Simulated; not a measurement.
Consider ZrC in the rock salt structure (space group Fm-3m, No. 225; relaxed with 0.1 eV smearing).

```yaml
crystal:
  lattice:
    - [0.00000, 2.33454, 2.33454]
    - [2.33454, 0.00000, 2.33454]
    - [2.33454, 2.33454, 0.00000]
  atoms:
    - { symbol: Zr, position: [0.00000, 0.00000, 0.00000] }
    - { symbol: C, position: [0.50000, 0.50000, 0.50000] }
```

Cartesian axes are those of the cell as printed.

Method: PBEsol, PAW, 420 eV (without spin-orbit coupling).

Before the change:

```
Item                                Value
-----------------------------  ----------
Shortest interatomic distance  4.412 bohr
Band gap                             zero
```

Modification: the cell is compressed by 2.50 % along z with no lateral relaxation; the atoms relax in the strained cell.

What happens to the energy relative to the base?

The energy goes up by 13 meV/atom.

What happens to the stress?

The stress (xx, yy, zz, yz, xz, xy; compression positive) comes out as (2.8, 2.8, 14.2, 0.0, 0.0, 0.0) GPa.

How does this affect the shortest interatomic distance?

The shortest interatomic distance drops by 0.1103 bohr (4.412 bohr → 4.301 bohr).

How does this affect the band gap?

The band gap stays zero.

Stability against distortions was not tested. All final runs are without spin polarisation.
